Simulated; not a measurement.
## Input and output of a self-consistent single point for a (001) slab of AlN (cut from a parent of space group no. 216; 8 atoms in the cell)

Computed with PBE, PAW files (plane waves).

Input:

Input:
```yaml
crystal:
  lattice:
    - [3.088635, 0.000000, 0.000000]
    - [-3.088635, 3.088635, 0.000000]
    - [0.000000, 0.000000, 19.644000]
  atoms:
    - { symbol: Al, position_ang: [0.022989, 0.014307, 9.286426] }
    - { symbol: Al, position_ang: [-1.547045, 1.551443, 7.097181] }
    - { symbol: Al, position_ang: [-0.009772, -0.003490, 13.649339] }
    - { symbol: Al, position_ang: [-1.523689, 1.565506, 11.478343] }
    - { symbol: N, position_ang: [0.026256, 1.518669, 5.953075] }
    - { symbol: N, position_ang: [1.505988, -0.025812, 8.181864] }
    - { symbol: N, position_ang: [-0.015069, 1.555940, 10.369891] }
    - { symbol: N, position_ang: [1.540342, 0.000707, 12.559863] }
kpoints:
  mp_grid: { grid: [15, 11, 1] }
hamiltonian:
  xc: pbe
  pseudopotentials: { paw: { folder: ./paw }, kind: paw }
efield:
  axis: 3
  dipole_correction: true
scf:
  occupations: { method: fermi_dirac, width: 0.1 }
output:
  forces: true
  eigenvalues: true
```

Output, abridged:

```
WARN basis.ecutwfc = 420 eV, the default
WARN dft: RAYON_NUM_THREADS=1 ignored (pool sized by the plan → 1); use --threads N
Pseudopotentials: kind: paw
Pseudopotential: Al, paw, valence charge 3
Pseudopotential: N, paw, valence charge 5
Crystal: 8 atoms, lattice volume = 187.397 Å³
Basis set: ecut = 420 eV, 3689 PW (Γ), exchange–correlation on 48×60×270 points (8 copies of the dense FFT grid, shifted against one another)
Bands: 24, of which v1, the nominal top of the filled ones, is band 16 counted from 1 (15 counted from 0)
Symmetry: 1 space group operations
Space group: P1 (ITA 1), of the structure as read, at distance tolerance 5.7e-5 Å
k-points: 83 of 165 (time reversal used)
Initial density: superposition of atomic densities (neutral atoms: chi_scale 0, normalization atom)
Initial wavefunctions: pseudopotential atomic-orbital guess
Eigensolver: davidson
Functional: x = pbe(κ = 0.804, μ = 0.2195149727645171), c = pbe(β = 0.06672455060314922)
SCF iter   1: F=—  HF=-3701.628314 eV  |F-HF|=—  |Δ(HF+E_count)|=         —  Δρ=1.27e-1  dr2=1.15e2  ethr=3.10e-3  p=0.000 e·Å  D=1.81e-5 V/Å  ΔV_dip=-0.00 eV  dr2_dipole=6.81e1  V_vac-E_F(+/−)=8.87/8.88 eV  ⟨swp⟩=9.7  Hψ=13655  notcnv=0  defer=38
all-band conjugate gradients solve this SCF's bands
efield: sawtooth ramp at fractional position 0.9489 (placed from the atoms, in the widest stretch of the axis that holds none …
preconditioner: auto → LDOS
SCF iter   2: F=—  HF=-3723.531119 eV  |F-HF|=—  |Δ(HF+E_count)|=    2.19e1  Δρ=2.29e-1  dr2=8.30e2  ethr=3.10e-3  p=0.580 e·Å  D=5.60e-1 V/Å  ΔV_dip=-11.01 eV  dr2_dipole=6.55e2  V_vac-E_F(+/−)=-1.95/9.06 eV  ⟨swp⟩=9.8  Hψ=11023  notcnv=0  defer=201  recentre…
   [... lines left out ...]
SCF iter  14: F=—  HF=-3690.060889 eV  |F-HF|=—  |Δ(HF+E_count)|=   2.00e-7  Δρ=5.36e-6  dr2=1.83e-7  ethr=2.23e-9  p=0.184 e·Å  D=1.77e-1 V/Å  ΔV_dip=-3.48 eV  dr2_dipole=6.65e-8  V_vac-E_F(+/−)=5.12/8.60 eV  ⟨swp⟩=2.1  Hψ=2637  notcnv=0  defer=141
SCF iter  15: F=-3690.060889 eV  HF=-3690.060889 eV  |F-HF|=1.94e-8  |Δ(HF+E_count)|=   2.96e-8  Δρ=2.23e-6  dr2=2.77e-8  ethr=3.13e-10  p=0.184 e·Å  D=1.77e-1 V/Å  ΔV_dip=-3.48 eV  dr2_dipole=3.51e-11  V_vac-E_F(+/−)=5.12/8.60 eV  ⟨swp⟩=18.9  [...]
WARN: efield: at this solve's end the planar-averaged density reaches 6.21e-5 e/Å³ inside the ramp window [0.8980, 0.0998] (bound 1e-5 e/Å³) …
SCF 1 converged in 15 iterations: F = -3690.060889 eV  dr2 = 2.77e-8
SCF converged after 15 iterations
Free energy (F): -3690.060889 eV
Harris-Foulkes:  -3690.060889 eV  (|F-HF|=1.94e-8)
Internal energy: -3689.901985 eV  (E = F + TS)
E sigma→0 (E₀):  -3689.981437 eV
Entropy (-TS):   -0.158904 eV (-19.863 meV/atom)
Fermi energy:    0.013402 eV
Dipole field:    D = 0.177294 V/Å  (p = 0.183609 e·Å, saw-weighted, corrected)
Work function:   Φ+ = withheld (plateau slope 1.0e-2 eV/Å)   Φ− = 8.5988 eV
Levels:          The Fermi level and band energies are counted from a zero that moves with the ramp; work functions are not
Vacuum region:   at the solve's end the planar-averaged density reaches 6.21e-5 e/Å³ inside the ramp window [0.8980, 0.0998] (bound 1e-5 e/Å³)
--- Per-component energies (eV) ---
  E_band       = -191.531428
  E_kinetic    = 611.490320
  E_local      = -10456.254196  (includes V_loc(G=0)·N_el)
  E_nonlocal   = 180.676715
  E_hartree    = 4992.715250
  E_xc         = -389.433517
  E_vxc        = -418.784996  (∫ρ·V_xc dr)
  E_paw        = -2389.944270  (= ΣΔE_a)
  E_vpaw       = -94.787339  (= ΣTr[D̂ρ^β])
  E_aug_tail   = 0.003357  (compensation charges beyond the density's cutoff)
  E_efield     = 0.016276  (sawtooth field / dipole correction)
  E_vefield    = 0.702952  (∫n·V_field dr)
  E_ewald      = 3760.828080
  E_smearing   = -0.158904  (= −TS)
  E_closure    = -0.000000  (closes the sum)
  Σ components = -3690.060889   (vs F -3690.060889, Δ=0.00e0)
--- Forces (eV/Å), atoms counted from 1 ---
  atom   1  Al    -0.81367005    -0.12800252    -0.79921207
  atom   2  Al     0.32362763    -0.43834584    -2.16826269
  atom   3  Al     0.09355855     0.02856035     0.51625807
  atom   4  Al    -0.47097815    -0.30836724    -0.83205382
  atom   5  N     -0.41892984     0.02487955     1.50820615
  atom   6  N      0.83446958     0.56969587     0.82182981
  atom   7  N      0.47617560    -0.00488887     0.78472291
  atom   8  N     -0.02424846     0.25646685     0.16847045
  max |Σ_I F_I| component: 4.12e-5 eV/Å
--- Band table (eV; the first three rows and the last of 83) ---
  k-point 0: bands = ["-16.4596", "-15.4549", "-14.3851", "-12.4013", "-6.5433", "-4.9773", "-3.4331", "-3.4112", "-3.2388", "-2.5817", "-2.5559", "-1.7460", "-1.7427", "-1.3589", "-0.4938", "-0.1121", "0.9653", "1.7400", "3.1127", "4.0680", [...]
  k-point 1: bands = ["-16.3869", "-15.3940", "-14.3462", "-12.3777", "-6.4725", "-5.1008", "-3.7845", "-3.5166", "-3.3648", "-2.5314", "-2.4968", "-2.2693", "-1.7178", "-1.1335", "-0.4244", "-0.0990", "0.7436", "2.0271", "3.3927", "4.3032", [...]
  k-point 2: bands = ["-16.1776", "-15.2228", "-14.2436", "-12.3174", "-6.2954", "-5.5955", "-4.4905", "-3.9990", "-3.2362", "-3.0860", "-2.4209", "-2.3817", "-1.6563", "-0.9425", "-0.3459", "-0.0658", "0.2790", "2.6251", "4.0403", "4.7760", [...]
  k-point 82: bands = ["-14.6033", "-13.9870", "-13.4155", "-11.5754", "-6.3600", "-6.2269", "-5.5381", "-5.0122", "-4.5863", "-3.9933", "-3.9021", "-3.4741", "-3.0034", "-2.1178", "-0.5322", "-0.2495", "0.0312", "2.4413", "3.0752", "4.1906", [...]
```

The run converged in 15 iterations.

The starting cell comes from a database of computed structures (which also holds hypothetical and non-ambient phases and stackings), without a prior relaxation at this level. The slab is cut from that crystal, and its faces are unrelaxed. Its atoms were displaced at random. Spin polarisation is off, though cut faces can carry moments; the slab shows no gap. Forces in this geometry exceed 1 eV/Å.

Cost on one core of a shared machine: roughly 50 s.
